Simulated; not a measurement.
The structure below was relaxed with PBE, scalar-relativistic without spin-orbit coupling, earlier PAW set.

```
CELL_PARAMETERS angstrom
      2.82636     1.63180    10.13037
     -2.82636     1.63180    10.13037
      0.00000    -3.26360    10.13037
ATOMIC_POSITIONS crystal
  Tl 0.88124 0.88124 0.88124
  Tl 0.11876 0.11876 0.11876
  Sb 0.33802 0.33802 0.33802
  Sb 0.66198 0.66198 0.66198
  Br 0.25024 0.25024 0.25024
  Br 0.50000 0.50000 0.50000
  Br 0.74976 0.74976 0.74976
  Br 0.00000 0.00000 0.00000
```

Task: Find the space group and the Wyckoff positions.

Result: Space group R-3m, hexagonal axes (No. 166); a = b = 5.653 Å, c = 30.391 Å, α = β = 90.00°, γ = 120.00°

| atom | site | symmetry | x | y | z |
|---|---|---|---|---|---|
| Tl | 6c | 3m | 0.0000 | 0.0000 | 0.1188 |
| Sb | 6c | 3m | 0.0000 | 0.0000 | 0.3380 |
| Br | 6c | 3m | 0.0000 | 0.0000 | 0.2502 |
| Br | 3b | -3m | 0.0000 | 0.0000 | 0.5000 |
| Br | 3a | -3m | 0.0000 | 0.0000 | 0.0000 |

Task: Describe the coordination.

Result: The crystal has 24 atoms in its conventional cell. Cell: a = 5.653 Å, b = 5.653 Å, c = 30.391 Å, α = 90.00°, β = 90.00°, γ = 120.00°. Tl is coordinated by 6 Br at 3.439–3.574 Å (no clear gap to further neighbours). Sb is surrounded by 1 Br at 2.668 Å and 3 Br at 3.267 Å. Br1 has 1 Sb at 2.668 Å and 3 Tl at 3.439 Å (tetrahedral). Br2 is coordinated by 6 Tl at 3.574 Å (octahedral). Br3 is surrounded by 6 Sb at 3.267 Å (no clear gap to further neighbours). (Neighbours: up to the widest gap in distance over summed covalent radii, below 1.35, at either atom; cation-cation and far metal-metal contacts left out.)

These are small ordered cells, not random alloys; other orderings at the same x differ. With Sb and Tl present, leaving out spin-orbit coupling can change the band edges. Stability against distortions was not tested. The final runs are not spin-polarised. The cell was made from TlBr by this change: x(Sb) = 0.5, 8 atoms, R-3m.
